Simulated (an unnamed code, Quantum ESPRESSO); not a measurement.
A Quantum ESPRESSO input for a self-consistent single point of CaBi3 (Pm-3m, 4 atoms in the cell) (DFT, PBEsol, plane waves, SSSP 1.1.2 efficiency (PBE) pseudopotentials):

```fortran
&CONTROL
 calculation = 'scf'
 prefix = 'run'
 outdir = './tmp/'
 pseudo_dir = './'
 tprnfor = .true.
 tstress = .true.
/
&SYSTEM
 ibrav = 0
 nat = 4
 ntyp = 2
 ecutwfc = 40
 ecutrho = 320
 occupations = 'smearing'
 smearing = 'fd'
 degauss = 0.0073499
 input_dft = 'pbesol'
/
&ELECTRONS
 conv_thr = 1.0d-10
/
ATOMIC_SPECIES
Ca    40.0780  Ca_pbe_v1.uspp.F.UPF
Bi   208.9804  Bi_pbe_v1.uspp.F.UPF
CELL_PARAMETERS {angstrom}
   4.7615230000     0.0000000000     0.0000000000
   0.0000000000     4.7615230000     0.0000000000
   0.0000000000     0.0000000000     4.7615230000
ATOMIC_POSITIONS {crystal}
Ca    0.5000000000    0.5000000000    0.5000000000
Bi    0.5000000000    0.0000000000    0.0000000000
Bi    0.0000000000    0.5000000000    0.0000000000
Bi    0.0000000000    0.0000000000    0.5000000000
K_POINTS {automatic}
9 9 9  0 0 0
```

Question: Translate this input to the unnamed code.

Answer: This is the input that was run; spellings and numerical settings could be chosen otherwise.

Unnamed-code input:
```yaml
crystal:
  lattice:
    - [4.761523, 0.000000, 0.000000]
    - [0.000000, 4.761523, 0.000000]
    - [0.000000, 0.000000, 4.761523]
  atoms:
    - { symbol: Ca, position: [0.500000, 0.500000, 0.500000] }
    - { symbol: Bi, position: [0.500000, 0.000000, 0.000000] }
    - { symbol: Bi, position: [0.000000, 0.500000, 0.000000] }
    - { symbol: Bi, position: [0.000000, 0.000000, 0.500000] }
kpoints:
  mp_grid: { grid: [9, 9, 9] }
hamiltonian:
  xc: pbesol
  pseudopotentials: { paw: { folder: ./paw }, kind: paw }
scf:
  occupations: { method: fermi_dirac, width: 0.1 }
output:
  forces: true
  eigenvalues: true
  stress: true
```

Basis, cutoffs, solver keys and any potentials are the target program's own. This input uses DFT, PBEsol, plane waves, PAW files made with PBE. Both were run: pressure 5.40 GPa in Quantum ESPRESSO and 6.00 in the unnamed code. The unnamed code's pressure is the one without its finite-basis correction.

On Quantum ESPRESSO: the starting cell comes from a database of computed structures (which also holds hypothetical and non-ambient phases and stackings), without a prior relaxation at this level. Its lattice was rescaled by a random factor within 2.5 % of one. For this run, on top of that: lattice scaled by 0.98. With a pressure of about 5 GPa the cell is away from its equilibrium volume at this level.

On the unnamed code: the starting cell comes from a database of computed structures (which also holds hypothetical and non-ambient phases and stackings), without a prior relaxation at this level. Its lattice was rescaled by a random factor within 2.5 % of one. For this run, on top of that: lattice scaled by 0.98. With a pressure of about 6 GPa the cell is away from its equilibrium volume at this level.
